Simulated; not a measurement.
Consider N vacancy in MoN (P-6m2), neutral cell. These are PBE, PAW (plane waves to 420 eV) values and carry that method's errors.

Settings: 54 host sites, the relaxed PBE lattice, a 2×2×2 k-point mesh shifted by half a step along c, smearing 0.10 eV, spin-restricted, no image-charge correction. Static, classical nuclei. The host's phase is taken as given; its stability against other phases was not computed. Forms of the defect that were not tried may lie lower.

Barriers: single points on a 4×4×4 k-point mesh shifted by half a step along c at the bands' geometries.

The step: a nearby N atom hops onto the vacant site. Atoms about the jump, Cartesian Å from the middle of the jump, before and after:

```tsv
atom	x0	y0	z0	x1	y1	z1
N1	0.00	0.00	1.36	0.00	0.00	-1.36
Mo2	1.43	-0.83	-0.01	1.43	-0.83	0.01
Mo3	-1.43	-0.83	-0.01	-1.43	-0.83	0.01
Mo4	0.00	1.66	-0.01	0.00	1.66	0.01
N5	-1.44	-2.46	-1.42	-1.43	-2.49	-1.43
N6	-2.85	-0.02	-1.43	-2.87	0.01	-1.43
N7	1.43	-2.49	1.43	1.44	-2.46	1.42
N8	-1.41	2.47	-1.42	-1.44	2.49	-1.43
N9	1.44	-2.46	-1.43	1.43	-2.49	-1.43
N10	2.85	-0.02	-1.42	2.88	0.01	-1.43
N11	-1.43	-2.49	1.43	-1.44	-2.46	1.43
N12	1.41	2.47	-1.43	1.44	2.49	-1.43
N13	-2.88	0.01	1.43	-2.85	-0.02	1.42
N14	2.87	0.01	1.43	2.85	-0.02	1.43
N15	-1.44	2.49	1.43	-1.41	2.47	1.43
N16	1.44	2.49	1.43	1.41	2.47	1.42
Mo17	-1.43	-0.83	-2.84	-1.43	-0.83	-2.85
Mo18	1.43	-0.83	-2.84	1.43	-0.83	-2.85
Mo19	0.00	1.65	-2.84	0.00	1.65	-2.85
Mo20	1.43	-0.83	2.85	1.43	-0.83	2.84
Mo21	-1.43	-0.83	2.85	-1.43	-0.83	2.84
Mo22	0.00	1.65	2.85	0.00	1.65	2.84
Mo23	0.00	-3.31	0.00	0.00	-3.31	0.00
Mo24	-2.87	1.66	0.00	-2.87	1.66	0.00
Mo25	2.87	1.66	0.00	2.87	1.66	0.00
```

Task: Give the saddle-point geometry and the barrier.

Result: 
```json
[
 {"atom": "N1", "x": "0.00", "y": "0.01", "z": "-0.01"},
 {"atom": "Mo2", "x": "1.62", "y": "-0.93", "z": "0.00"},
 {"atom": "Mo3", "x": "-1.62", "y": "-0.93", "z": "0.00"},
 {"atom": "Mo4", "x": "0.00", "y": "1.88", "z": "0.00"},
 {"atom": "N5", "x": "-1.43", "y": "-2.48", "z": "-1.47"},
 {"atom": "N6", "x": "-2.87", "y": "0.01", "z": "-1.47"},
 {"atom": "N7", "x": "1.43", "y": "-2.48", "z": "1.46"},
 {"atom": "N8", "x": "-1.44", "y": "2.49", "z": "-1.47"},
 {"atom": "N9", "x": "1.43", "y": "-2.48", "z": "-1.47"},
 {"atom": "N10", "x": "2.87", "y": "0.01", "z": "-1.47"},
 {"atom": "N11", "x": "-1.43", "y": "-2.48", "z": "1.46"},
 {"atom": "N12", "x": "1.44", "y": "2.49", "z": "-1.47"},
 {"atom": "N13", "x": "-2.87", "y": "0.01", "z": "1.46"},
 {"atom": "N14", "x": "2.87", "y": "0.01", "z": "1.46"},
 {"atom": "N15", "x": "-1.44", "y": "2.49", "z": "1.46"},
 {"atom": "N16", "x": "1.44", "y": "2.49", "z": "1.46"},
 {"atom": "Mo17", "x": "-1.44", "y": "-0.82", "z": "-2.86"},
 {"atom": "Mo18", "x": "1.44", "y": "-0.82", "z": "-2.86"},
 {"atom": "Mo19", "x": "0.00", "y": "1.67", "z": "-2.86"},
 {"atom": "Mo20", "x": "1.44", "y": "-0.82", "z": "2.85"},
 {"atom": "Mo21", "x": "-1.44", "y": "-0.82", "z": "2.85"},
 {"atom": "Mo22", "x": "0.00", "y": "1.67", "z": "2.85"},
 {"atom": "Mo23", "x": "0.00", "y": "-3.34", "z": "0.00"},
 {"atom": "Mo24", "x": "-2.90", "y": "1.68", "z": "0.00"},
 {"atom": "Mo25", "x": "2.90", "y": "1.68", "z": "0.00"}
]
```
It lies 2.11 eV above the start and 2.11 eV above the end. The saddle point's order was not checked, and it lies on a symmetry element of the cell, where a band can be held.
